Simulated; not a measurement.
The reference is MoN in the rock salt structure (space group Fm-3m, No. 225; a = 4.337 Å; a model cell, its experimental status unchecked; relaxed with 0.1 eV smearing). Axes: x, y, z lie along the cube axes.

(Cell as relaxed with PBE.)

Levels (PAW): PBE (420 eV, scalar-relativistic without spin-orbit coupling); PBEsol (420 eV, without spin-orbit coupling).

Each level relaxes its own structure.

| base | PBE | PBEsol |
|---|---|---|
| volume per atom | 10.20 Å³ | 9.90 Å³ |
| lattice parameter a | 8.196 bohr | 8.114 bohr |
| band gap | zero | zero |

It is then changed as follows: the cell is stretched by 1.41 % along y with no lateral relaxation, atoms relaxed at fixed cell.

```csv
quantity,PBE,PBEsol
shortest interatomic distance,4.098 bohr,(withheld)
energy relative to the base (free energy F),+3.3 meV/atom,(withheld)
"stress (xx, yy, zz, yz, xz, xy; compression positive)","(-2.8, -7.2, -2.8, 0.0, 0.0, 0.0) GPa",(withheld)
```

What does PBEsol give?


- shortest interatomic distance, PBEsol: 4.057 bohr
- energy relative to the base (free energy F), PBEsol: +3.7 meV/atom
- stress (xx, yy, zz, yz, xz, xy; compression positive), PBEsol: (-2.9, -8.2, -2.9, 0.0, 0.0, 0.0) GPa

PBE's shortest interatomic distance lies 0.041 bohr above PBEsol's (1.0 %); PBE's energy relative to the base lies 0.3 meV/atom below PBEsol's. Neither level is exact; PBEsol is the comparison here, not a measurement.

The cells carry an imposed strain or load. Stability against distortions was not tested. The final runs are not spin-polarised. An odd electron count without spin: MoN.
